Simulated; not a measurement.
Partial pair distribution functions of a relaxed model of amorphous Si24O48Pt, broadened by 0.06 Å; density 2.47 g/cm³. Computed with PBE, scalar-relativistic without spin-orbit coupling (plane waves to 420 eV, PAW).

Preparation: random packing, a CHGNet melt and quench, and a DFT relaxation. O atoms were pushed apart under 1.9 Å during the dynamics, to hinder bonds among them. The hot cell started wider than the set density and was brought back towards it in steps. It is the lowest in DFT energy of 2 quenches. It is a model cell: composition and starting density were chosen by hand, and all elements were melted together. No dispersion term was used. Its density started from a set value of 2.47 and ended at 2.47 g/cm³. Cooling (nominally 400 K/ps over its main leg) ran many orders faster than in experiment, which tends to leave more defects and strain. A cell of this size samples the disorder only roughly. The volume was held where the preparation left it, at a PBE pressure of -1.8 GPa (tension). Stress components on the final sampling reach 2.7 GPa.

```
r (Å)  g Si-O  g O-Pt  g Si-Si  g O-O
-----  ------  ------  -------  -----
1.40     0.01    0.00     0.00   0.00
1.50     1.58    0.00     0.00   0.00
1.60    14.57    0.00     0.00   0.00
1.70    10.06    0.00     0.00   0.00
1.80     0.69    0.12     0.00   0.00
1.90     0.01    2.15     0.00   0.00
2.00     0.00    2.67     0.00   0.00
2.10     0.00    2.66     0.00   0.00
2.20     0.00    1.18     0.00   0.00
2.30     0.00    0.03     0.11   0.01
2.40     0.00    0.00     0.35   0.16
2.50     0.00    0.00     0.07   1.21
2.60     0.00    0.00     0.00   5.11
2.70     0.00    0.00     0.00   5.46
2.80     0.00    0.05     0.12   2.57
2.90     0.07    1.08     1.65   0.94
3.00     0.16    3.19     4.04   0.32
3.10     0.27    3.45     3.27   0.24
3.20     0.36    2.86     3.48   0.33
3.30     0.70    2.52     1.62   0.44
3.40     0.97    2.04     0.09   0.50
3.50     0.94    0.96     0.04   0.40
3.60     0.94    0.31     0.16   0.58
3.70     1.01    1.54     0.05   0.63
3.80     1.53    0.83     0.21   0.63
3.90     1.51    0.36     0.49   0.58
4.00     1.56    1.43     0.42   0.59
4.10     2.14    0.50     0.61   0.65
4.20     2.21    0.11     0.84   0.75
4.30     1.36    0.83     1.04   0.81
4.40     0.97    1.70     0.91   0.87
4.50     0.94    1.06     0.37   1.08
4.60     0.63    0.08     0.36   1.20
4.70     0.48    0.34     0.60   1.27
4.80     0.49    1.52     0.91   1.44
4.90     0.72    1.60     1.18   1.41
5.00     0.85    1.08     1.45   1.48
5.10     0.84    1.01     1.84   1.45
```

Within 1.92 Å each Si has 3.96 O neighbours on average.
